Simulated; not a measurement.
Structures of equal composition on the (100) surface of rock-salt TiC: Al on all Ti sites of the second plane; Al on all Ti sites of the top plane. The slabs share one bottom face, and each structure is named by its start. These are constructed structures in small cells; real faces may alloy, dewet or reconstruct in larger ones, and not all known structures of the face are among them. Slabs of about 13 Å with all that they carry, Fermi-Dirac smearing of 0.1 eV. Bottom of the slabs: a bare face, its two planes held. Relaxed from the named starts with such symmetry as they have, on meshes of like density; energies extrapolated to zero smearing; no spin-orbit coupling, no U. Spin-polarised runs, if any, are marked in brackets, and their order is one that fits the cell; the others ran without spin.

Host crystal: rock-salt TiC, a metal or without a clear band gap (PBE).

All values below come from PBE (plane waves to 420 eV, PAW).

Problem. Rank these by energy per 1x1 cell (lowest first), as PBE gives it.

Solution. Al on all Ti sites of the top plane (0.000 eV), Al on all Ti sites of the second plane (0.372 eV)
